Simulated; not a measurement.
**How far PBE and PBEsol part for MoP, x(N) = 0.25, 8 atoms, P-6m2**

Start from MoP (space group P-6m2, No. 187; a = 3.241 Å, c = 3.195 Å).

(Cell as relaxed with PBE.)

Levels (PAW): PBE (420 eV, no spin-orbit coupling); PBEsol (420 eV, without spin-orbit coupling).

Each level relaxes its own structure.

```json
[
 {"base": "volume per atom", "PBE": "14.53 Å³", "PBEsol": "14.13 Å³"},
 {"base": "lattice parameter a", "PBE": "6.124 bohr", "PBEsol": "6.059 bohr"},
 {"base": "band gap", "PBE": "zero", "PBEsol": "zero"}
]
```

Modification: N replaces 25.0 % of the P, ordered in a cell of 8 atoms (starting symmetry P-6m2) and fully relaxed.

| quantity | PBE | PBEsol |
|---|---|---|
| volume per atom | 13.36 Å³ | … |
| band gap | zero | … |

### Question
Given the PBE results, estimate those of PBEsol.

### Answer

- volume per atom, PBEsol: 12.98 Å³
- band gap, PBEsol: zero

PBE's volume per atom lies 0.38 Å³ above PBEsol's (2.9 %); the two agree on the band gap. Neither level is exact; PBEsol is the comparison here, not a measurement.

These are small ordered cells, not random alloys; other orderings at the same x differ. Whether these cells are dynamically stable was not tested. All final runs are without spin polarisation. An odd electron count without spin: MoP and MoN.
